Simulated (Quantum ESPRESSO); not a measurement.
Output of a Quantum ESPRESSO run (abridged):

```
     Message from routine setup:
     using ibrav=0 with symmetry is DISCOURAGED, use correct ibrav instead
     G-vector sticks info
     --------------------
     sticks:   dense  smooth     PW     G-vecs:    dense   smooth      PW
     Sum         797     635    201                36979    26525    4623

     bravais-lattice index     =            0
     lattice parameter (alat)  =       7.2443  a.u.
     unit-cell volume          =     774.6962 (a.u.)^3
     number of atoms/cell      =            4
     number of atomic types    =            1
     number of electrons       =        28.00
     number of Kohn-Sham states=           18
     kinetic-energy cutoff     =      40.0000  Ry
     charge density cutoff     =     200.0000  Ry
     scf convergence threshold =      1.0E-08
     mixing beta               =       0.5000
     number of iterations used =            8  plain     mixing
     Exchange-correlation=  SLA  PW   PBX  PBC
                           (   1   4   3   4   0   0   0)

     crystal axes: (cart. coord. in units of alat)
               a(1) = (   0.583207  -0.812324   0.000000 )
               a(2) = (   0.583207   0.812324   0.000000 )
               a(3) = (   0.000000   0.000000   2.150575 )

     reciprocal axes: (cart. coord. in units 2 pi/alat)
               b(1) = (  0.857329 -0.615518  0.000000 )
               b(2) = (  0.857329  0.615518 -0.000000 )
               b(3) = ( -0.000000  0.000000  0.464992 )

     ./cl_pbe_v1.4.uspp.F.UPF
     Pseudo is Ultrasoft + core correction, Zval =  7.0
     Using radial grid of  909 points,  6 beta functions with:
     Q(r) pseudized with  8 coefficients,  rinner =    1.300   1.300   1.300
                                                       1.300   1.300

     atomic species   valence    mass     pseudopotential
     Cl                7.00    35.45000     Cl( 1.00)

      8 Sym. Ops., with inversion, found ( 4 have fractional translation)

   Cartesian axes

     site n.     atom                  positions (alat units)
         1        Cl     tau(   1) = (   1.0229447   0.0000000   1.9290658  )
         2        Cl     tau(   2) = (   0.7266757   0.0000000   0.8537783  )
         3        Cl     tau(   3) = (   0.4397379   0.0000000   1.2967967  )
         4        Cl     tau(   4) = (   0.1434689   0.0000000   0.2215092  )

     number of k points=     9  Fermi-Dirac smearing, width (Ry)=  0.0015
                       cart. coord. in units 2pi/alat
        k(    1) = (   0.1714658   0.0000000   0.1162480), wk =   0.1600000
        k(    2) = (   0.3429315   0.1231036   0.1162480), wk =   0.3200000
        k(    3) = (  -0.3429315  -0.3693109   0.1162480), wk =   0.3200000
   [... 6 lines left out ...]

     Dense  grid:    36979 G-vectors     FFT dimensions: (  36,  36,  72)

     Smooth grid:    26525 G-vectors     FFT dimensions: (  30,  30,  64)

     Initial potential from superposition of free atoms

     starting charge      28.0000, renormalised to      28.0000

     negative rho (up, down):  5.927E-02 0.000E+00

     Self-consistent Calculation

     iteration #  1     ecut=    40.00 Ry     beta= 0.50
     Davidson diagonalization with overlap
     ethr =  1.00E-02,  avg # of iterations =  5.9

     Threshold (ethr) on eigenvalues was too large:
     Diagonalizing with lowered threshold

     Davidson diagonalization with overlap
     ethr =  3.83E-04,  avg # of iterations =  2.9

     negative rho (up, down):  5.942E-02 0.000E+00

     total energy              =    -133.15858957 Ry
     estimated scf accuracy    <       0.10201560 Ry

     iteration #  2     ecut=    40.00 Ry     beta= 0.50
     Davidson diagonalization with overlap
     ethr =  3.64E-04,  avg # of iterations =  1.0

     negative rho (up, down):  5.935E-02 0.000E+00

     total energy              =    -133.15756354 Ry
     estimated scf accuracy    <       0.01571369 Ry

     iteration #  3     ecut=    40.00 Ry     beta= 0.50
     Davidson diagonalization with overlap
     ethr =  5.61E-05,  avg # of iterations =  4.1

     negative rho (up, down):  5.919E-02 0.000E+00

     total energy              =    -133.15904004 Ry
     estimated scf accuracy    <       0.00017881 Ry

   [... 3 blocks of this kind left out ...]

     iteration #  7     ecut=    40.00 Ry     beta= 0.50
     Davidson diagonalization with overlap
     ethr =  3.63E-09,  avg # of iterations =  2.7

     negative rho (up, down):  5.898E-02 0.000E+00

     total energy              =    -133.15917713 Ry
     estimated scf accuracy    <       0.00000011 Ry

     iteration #  8     ecut=    40.00 Ry     beta= 0.50
     Davidson diagonalization with overlap
     ethr =  4.09E-10,  avg # of iterations =  2.8

     negative rho (up, down):  5.898E-02 0.000E+00

     End of self-consistent calculation

          k = 0.1715 0.0000 0.1162 (  3318 PWs)   bands (ev):

   -15.9536 -15.8212 -12.0308 -11.6795  -4.6852  -4.1106  -2.2367  -2.0806
    -1.7601  -1.6958   0.0171   0.2630   0.3542   0.4813   3.0544   3.4841
     7.9867   8.3378

          k = 0.3429 0.1231 0.1162 (  3309 PWs)   bands (ev):

   -15.8355 -15.7718 -11.9404 -11.7759  -4.6134  -4.2810  -2.7245  -2.5671
    -2.0191  -1.9049   0.1098   0.1551   0.3835   0.4454   3.2273   3.4291
     8.9906   9.0861

   [... 7 blocks of this kind left out ...]

     the Fermi energy is     1.8914 ev

!    total energy              =    -133.15917715 Ry
     estimated scf accuracy    <          5.2E-09 Ry
     smearing contrib. (-TS)   =       0.00000000 Ry
     internal energy E=F+TS    =    -133.15917715 Ry

     The total energy is F=E-TS. E is the sum of the following terms:
     one-electron contribution =     -29.28658032 Ry
     hartree contribution      =      24.78207604 Ry
     xc contribution           =     -37.46291929 Ry
     ewald contribution        =     -91.19175359 Ry

     convergence has been achieved in   8 iterations

     negative rho (up, down):  5.898E-02 0.000E+00

     Forces acting on atoms (cartesian axes, Ry/au):

     atom    1 type  1   force =     0.00312885   -0.00000000    0.00104211
     atom    2 type  1   force =    -0.00312885    0.00000000    0.00104211
     atom    3 type  1   force =     0.00312885    0.00000000   -0.00104211
     atom    4 type  1   force =    -0.00312885   -0.00000000   -0.00104211

     Total force =     0.006596     Total SCF correction =     0.000199

     negative rho (up, down):  5.898E-02 0.000E+00
          total   stress  (Ry/bohr**3)                   (kbar)     P=        5.21
   0.00001928  -0.00000000   0.00000000            2.84       -0.00        0.00
   0.00000000   0.00009261   0.00000000            0.00       13.62        0.00
   0.00000000   0.00000000  -0.00000557            0.00        0.00       -0.82

   JOB DONE.
```

Task: What input produced this log?

Result: Other spellings and defaults could give the same log, and not every line can be read from it. The input that was run (DFT, PBE, plane waves, GBRV 1.5 ultrasoft (PBE) pseudopotentials):

```fortran
&CONTROL
    calculation = 'scf'
    prefix = 'pwscf'
    outdir = './tmp/'
    pseudo_dir = './'
    tprnfor = .true.
    tstress = .true.
/
&SYSTEM
    ibrav = 0
    nat = 4
    ntyp = 1
    ecutwfc = 40
    ecutrho = 200
    occupations = 'smearing'
    smearing = 'fd'
    degauss = 0.00147
/
&ELECTRONS
    conv_thr = 1e-8
    mixing_beta = 0.5
/
ATOMIC_SPECIES
Cl    35.4500  cl_pbe_v1.4.uspp.F.UPF
CELL_PARAMETERS {angstrom}
   2.23574400    -3.11407200     0.00000000
   2.23574400     3.11407200     0.00000000
   0.00000000     0.00000000     8.24430600
ATOMIC_POSITIONS {crystal}
Cl    0.87700000    0.87700000    0.89700000
Cl    0.62300000    0.62300000    0.39700000
Cl    0.37700000    0.37700000    0.60300000
Cl    0.12300000    0.12300000    0.10300000
K_POINTS {automatic}
5 5 2  1 1 1
```

The starting cell has typed, rounded lattice constants, without a prior relaxation at this level. Its lattice was rescaled by a random factor within 2.5 % of one.
